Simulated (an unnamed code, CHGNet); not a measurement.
1T (CdI2-type) MgCl2: properties by level of theory

| level (code) | lattice parameter a (Å) | lattice parameter c (Å) |
|---|---|---|
| CHGNet-r²SCAN | ___ | 5.978 |
| PBE (unnamed code) | 3.675 | 6.790 |
| PBE-D4 (unnamed code) | 3.632 | ___ |

Question: Complete the blanks.

Answer: 
- CHGNet-r²SCAN, lattice parameter a (Å): 3.643
- PBE-D4 (unnamed code), lattice parameter c (Å): 5.921

Caveats: the cell comes from a level without a dispersion term, which matters for the spacing of layers, chains or molecules (PBE). The unnamed code's density-functional and Hartree–Fock values are scalar-relativistic unless marked +SOC, with PAW data made under PBE.

The computed numbers hold no vibrational or temperature effects.
